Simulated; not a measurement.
Band offsets of CaSe less CaS at a (110) junction, both in the rock salt type on the lattice of CaS, plain interfaces, from a 7/7 superlattice relaxed at PBE. Every level ran on that geometry; hybrids on coarser meshes.

Methods: PBE (plane waves to 420 eV, PAW); HSE06 (plane waves to 420 eV, PAW). Geometries and values that name no level are of the first. Spin–orbit coupling is left out; PBE gaps are too small against experiment. Its k-point mesh 6×4×1, Fermi–Dirac width 0.01 eV. HSE06 ran on meshes of its own (5×4×5, 4×3×1); its edges and gaps are taken over the mesh and over extra points off it, mostly where PBE has its edges.

```
level                     valence offset (eV)  conduction offset (eV)  alignment
------------------------  -------------------  ----------------------  ---------
PBE                                     +0.76                   +0.10    type II
HSE06 edges, PBE line-up           (withheld)              (withheld)          –
HSE06                              (withheld)              (withheld)          –
```

**Question.** Fill in the missing entries.

**Answer.** 
- HSE06 edges, PBE line-up, valence offset (eV): +0.85
- HSE06 edges, PBE line-up, conduction offset (eV): +0.04
- HSE06, valence offset (eV): +0.88
- HSE06, conduction offset (eV): +0.07

Against the last row, PBE's valence offset differs by -0.12 eV and its conduction offset by +0.03 eV (PBE less that row).
